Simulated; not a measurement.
## What biaxial strain −2.00 %, plane normal [001], relaxed out of plane does to Yb

Take Yb in the fcc (Cu type) structure (space group Fm-3m, No. 225; a = 5.223 Å) as the base. Axes: x, y, z lie along the cube axes.

Modification: compressive biaxial strain of 2.00 % in the plane normal to [001], as in epitaxy on a mismatched substrate; the out-of-plane cell vector and the atoms relax.

Method: PBE, spin-orbit coupling left out, earlier PAW set. k-mesh 15×15×15 (Γ-centred); smearing 0.05 eV (Fermi–Dirac).

- Volume per atom = 35.03 Å³ (base 35.61 Å³)
- Space group = I4/mmm (No. 139) (base Fm-3m (No. 225))
- Shortest interatomic distance = 3.619 Å (base 3.693 Å)
- Energy relative to the base (free energy F) = +1.9 meV/atom
- Pressure (mean of the normal stresses, compression positive) = 0.3 GPa (base 0.0 GPa)
- Band gap = zero (base zero)
- Out-of-plane strain = +2.43 % (rough)
- Mean in-plane stress (compression positive) = +0.5 GPa (rough)

Final structure (turned so that z lies along the plane normal):

```
CELL_PARAMETERS angstrom
      3.61911     0.00000     0.00000
      0.00000     3.61911     0.00000
      1.80956    -1.80956     2.67474
ATOMIC_POSITIONS crystal
  Yb 0.00000 0.00000 0.00000
```

The state of the 4f shell was not checked for lower solutions. Without a gap, meshes like the base's 15×15×15 leave anisotropic stresses uncertain by several tenths of a GPa, and small strain energies with them. Stability against distortions was not tested. Starting moments died away, wholly or in part, for the base; another magnetic solution may exist. All final runs are without spin polarisation. Gaps under 0.05 eV, about the width of the smearing, are given as zero.
